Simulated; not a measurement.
Al_Si in 6H silicon carbide

Calculation: PBE, PAW (plane waves to 420 eV). A supercell of 144 sites (3×2×1 repeats of a cell of 24 atoms) was used; the energies come from a 2×2×1 shifted sampling of its zone. Site at the start: the Si(h) site. Finite-size correction: monopole term and site-potential alignment. Dielectric constants: PBE linear response of the host. Host gap at this level: 2.01 eV. These values are not converged in cell size to better than tenths of an eV. The semilocal functional narrows the gap, so deep levels can fall outside it. Spin–orbit coupling is left out. Each state is the lowest found from its start.

Formation energies E_f are given with the Fermi level at the valence-band maximum. Chemical conditions: C-rich (Δμ(Si) = -0.41 eV, Δμ(Al) = -0.16 eV, bounded by Al4C3 (R-3m); only phases computed here count, gases as isolated molecules at 0 K). Reference phases: Al: fcc Al, Si: silicon.

Charges with a result: +1, 0, −1. Others weren't obtained, and one of them could lie lower, also by skipping a charge.

```tsv
charge	moment (μB)	largest move off a lattice site (Å)	image correction with alignment (eV)	E_f, C-rich (eV)
+1*	not spin-polarised	0.10	–	–
0*	quenched	0.10	–	–
−1	not spin-polarised	0.10	0.16	1.55
```

* At this level the carrier isn't localised at the defect: at charge +1 holes occupy the valence band; at charge 0 holes occupy the valence band. Such a state is shallow or no state of the defect, and this cell gives it no level.

Starting moments that weren't kept: charge 0 began with 1 μB and ended with 0.0.

Flagged in the runs: a doubtful potential alignment, a host whose relaxation on this sampling wasn't shown to rest.
